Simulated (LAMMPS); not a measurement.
Atomistic model of a symmetric tilt boundary about [1-10] in Pt (fcc), boundary plane (111) of one grain on (-1-11) of the other.

Level of theory: classical force field (static), pair style meam, file library.meam (library.meam-Pt) (LAMMPS).

Starting crystal:

Pt has the cubic space group Fm-3m (No. 225), the fcc (Cu type) structure, Pearson symbol cF4. Cell: a = 3.920 Å, b = 3.920 Å, c = 3.920 Å, α = 90.00°, β = 90.00°, γ = 90.00°. Pt on 4a sees 12 Pt at 2.772 Å (cuboctahedral). (Neighbours: up to the widest gap in distance over summed covalent radii, below 1.35, at either atom.)

Question: What does the simulation give for the disorientation (full cubic symmetry), the boundary energy (lowest found), the excess volume?

Answer: disorientation (full cubic symmetry): 60.00 °; boundary energy (lowest found): 0.055 J/m²; excess volume: 0.01 Å.

Caution: the potential MEAM library.meam-Pt is a first-neighbour MEAM set with a 4 Å cutoff, used here without a parameter file and away from the static properties it was fitted to.
